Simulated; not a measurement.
A structure of CdI2 on CdI2 on CdI2 (CdI2 octahedral (1T); facing atoms over hollows or bridges) off equilibrium:

```xyz
9
Lattice="4.2465 0.0000 0.0000 -2.1232 3.6776 0.0000 0.0000 0.0000 34.5200" Properties=species:S:1:pos:R:3 pbc="T T T"
I      2.1232     1.2259     9.0000
Cd     0.0000     0.0000    10.7200
I      0.0000     2.4517    12.4400
I      0.0000     0.0000    15.5400
Cd     0.0000     2.4517    17.2600
I      2.1232     1.2259    18.9800
I      0.0000     2.4517    22.0800
Cd     2.1232     1.2259    23.8000
I     -2.1232     3.6776    25.5200
```

All values below come from PBE+D3(BJ) (plane waves to 420 eV, PAW). No spin–orbit coupling. Its k-point mesh 9×9×1, Fermi–Dirac width 0.01 eV. A dipole correction is on.

Q: What forces act on the atoms (eV/Å, in the order given)?

A: 
```csv
atom,Fx,Fy,Fz
I1,0.000,0.000,-0.069
Cd2,0.000,0.000,0.009
I3,0.000,0.000,-0.100
I4,0.000,0.000,0.113
Cd5,0.000,0.000,0.000
I6,0.000,0.000,-0.113
I7,0.000,0.000,0.100
Cd8,0.000,0.000,-0.009
I9,0.000,0.000,0.069
```
